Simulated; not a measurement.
# CsPbBr3: response to strain

Take CsPbBr$_{3}$ in the cubic perovskite structure (space group Pm-3m, No. 221; a = 6.0028 Å) as the base. Axes: x, y, z lie along the cube axes.

Strains are applied to the cell and any free atomic positions relax; under biaxial strain the out-of-plane vector relaxes too.

Computed with PBE, PAW, 420 eV (no spin-orbit coupling).

Notes on the quantities. in-plane stress: mean in-plane stress (compression positive).

```csv
case,hole mass,out-of-plane strain,in-plane stress
base,0.18 mₑ (at R),–,–
"biaxial strain −3.00 %, plane normal [001], relaxed out of plane","0.18 mₑ out of plane, 0.13 mₑ in plane (at R)",+1.00 %,(withheld)
"biaxial strain −2.40 %, plane normal [001], relaxed out of plane","0.18 mₑ out of plane, 0.14 mₑ in plane (at R)",+0.79 %,+1.3 GPa
"biaxial strain −1.80 %, plane normal [001], relaxed out of plane","0.18 mₑ out of plane, 0.15 mₑ in plane (at R)",(withheld),+1.0 GPa
"biaxial strain −1.20 %, plane normal [001], relaxed out of plane","0.18 mₑ out of plane, 0.16 mₑ in plane (at R)",+0.38 %,+0.6 GPa
"biaxial strain −0.60 %, plane normal [001], relaxed out of plane","0.18 mₑ out of plane, 0.17 mₑ in plane (at R)",+0.19 %,(withheld)
```

Question: What belongs in the blanks?

Answer: 
- biaxial strain −3.00 %, plane normal [001], relaxed out of plane, in-plane stress: +1.7 GPa
- biaxial strain −1.80 %, plane normal [001], relaxed out of plane, out-of-plane strain: +0.58 %
- biaxial strain −0.60 %, plane normal [001], relaxed out of plane, in-plane stress: +0.3 GPa

With Pb present, leaving out spin-orbit coupling can change the band edges. The levels and masses belong to the bands next to the band gap. Masses are band curvatures over ±0.01 Å⁻¹ around the edge. No phonon test of stability was made. Many cubic perovskites are stable only at high temperature; tilts and polar distortions were not tested. This is not the structure that CsPbBr3 has at room temperature and ambient pressure.
